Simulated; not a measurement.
Cell of (ZnSe)6/(CuI)12 zinc blende (110) superlattice on ZnSe, with its geometry taken from a PBE run:

```xyz
36
Lattice="4.0540 0.0000 0.0000 0.0000 5.7322 0.0000 0.0000 0.0000 39.3936" Properties=species:S:1:pos:R:3 pbc="T T T"
Zn     0.0000     0.0884     0.2053
Se     2.0270     1.4403     0.0169
Zn     2.0270     2.8283     2.0585
Se     0.0000     4.2594     2.1001
Zn     0.0000    -0.0313     4.1295
Se     2.0270     1.4022     4.1020
Zn     2.0270     2.8347     6.1248
Se     0.0000     4.2683     6.1522
Zn     0.0000    -0.0378     8.1957
Se     2.0270     1.3933     8.1542
Zn     2.0270     2.9545    10.0490
Se     0.0000     4.3064    10.2374
Cu     0.0000    -0.1652    12.2388
I      2.0270     1.4815    12.4034
Cu     2.0270     2.8088    14.6430
I      0.0000     4.4023    14.6105
Cu     0.0000    -0.0693    16.8820
I      2.0270     1.5265    16.8992
Cu     2.0270     2.8023    19.1631
I      0.0000     4.3956    19.1552
Cu     0.0000    -0.0660    21.4223
I      2.0270     1.5278    21.4264
Cu     2.0270     2.8005    23.6926
I      0.0000     4.3941    23.6896
Cu     0.0000    -0.0656    25.9554
I      2.0270     1.5281    25.9583
Cu     2.0270     2.8001    28.2256
I      0.0000     4.3938    28.2215
Cu     0.0000    -0.0638    30.4848
I      2.0270     1.5295    30.4927
Cu     2.0270     2.7968    32.7659
I      0.0000     4.3926    32.7487
Cu     0.0000    -0.0573    35.0049
I      2.0270     1.5362    35.0374
Cu     2.0270     2.7009    37.4091
I      0.0000     4.3475    37.2445
```

Calculation: HSE06 (plane waves to 420 eV, PAW). Scalar-relativistic, without spin–orbit coupling. Its k-point mesh 4×3×1, Fermi–Dirac width 0.01 eV. HSE06 ran on meshes of its own (4×3×1); its edges and gaps are taken over the mesh and over extra points off it, mostly where PBE has its edges.

Question: Give the plane-averaged electrostatic potential energy of an electron along the normal (the smooth PAW potential), about its mean over the cell.

Answer: 
```
z (Å) | V (eV)
    0.000 | ### -2.03
    0.438 | #### -1.79
    0.875 | ################### 1.33
    1.313 | ################### 1.30
    1.751 | #### -1.75
    2.189 | # -2.32
    2.626 | ########### -0.25
    3.064 | ########################## 2.73
    3.502 | ############## 0.25
    3.939 | ## -2.14
    4.377 | ### -1.93
    4.815 | ################# 0.88
    5.252 | ######################### 2.36
    5.690 | ######## -1.01
    6.128 | # -2.40
    6.566 | ######## -1.03
    7.003 | ######################## 2.24
    7.441 | ################### 1.23
    7.879 | #### -1.71
    8.316 | # -2.34
    8.754 | ############ -0.24
    9.192 | ######################### 2.37
    9.630 | ######### -0.74
   10.213 | ## -2.13
   10.651 | ############ -0.06
   11.089 | ############################ 2.94
   11.526 | ##################### 1.65
   11.964 | ## -2.18
   12.402 | ## -2.20
   12.839 | ########### -0.29
   13.277 | ########################## 2.64
   13.715 | ########################## 2.56
   14.153 | ######## -1.00
   14.590 | # -2.34
   15.028 | ##### -1.62
   15.466 | ######################## 2.14
   15.903 | ############################ 3.12
   16.341 | ########## -0.53
   16.779 | # -2.33
   17.216 | #### -1.83
   17.654 | #################### 1.47
   18.092 | ############################## 3.33
   18.530 | ############## 0.22
   18.967 | ## -2.20
   19.405 | ## -2.13
   19.843 | ################ 0.71
   20.280 | ############################## 3.43
   20.718 | ################# 0.93
   21.156 | ## -2.07
   21.594 | # -2.24
   22.031 | ############# 0.01
   22.469 | ############################# 3.29
   22.907 | ##################### 1.65
   23.344 | #### -1.78
   23.782 | # -2.32
   24.220 | ######### -0.67
   24.657 | ############################ 2.98
   25.095 | ######################## 2.30
   25.533 | ###### -1.41
   25.971 | # -2.34
   26.408 | ####### -1.22
   26.846 | ######################### 2.50
   27.284 | ########################### 2.82
   27.721 | ######## -0.86
   28.159 | # -2.33
   28.597 | #### -1.68
   29.035 | ###################### 1.89
   29.618 | ######################### 2.37
   30.056 | ###### -1.37
   30.494 | # -2.34
   30.931 | ###### -1.26
   31.369 | ######################### 2.42
   31.807 | ########################### 2.87
   32.244 | ######### -0.74
   32.682 | # -2.31
   33.120 | #### -1.77
   33.558 | ###################### 1.81
   33.995 | ############################# 3.29
   34.433 | ############ -0.23
   34.871 | # -2.33
   35.308 | ### -1.93
   35.746 | ################## 1.09
   36.184 | ############################# 3.29
   36.621 | ################## 1.05
   37.059 | ##### -1.64
   37.497 |  -2.53
   37.935 | ########### -0.33
   38.372 | ############################# 3.25
   38.810 | ################### 1.29
   39.248 | ##### -1.49
```
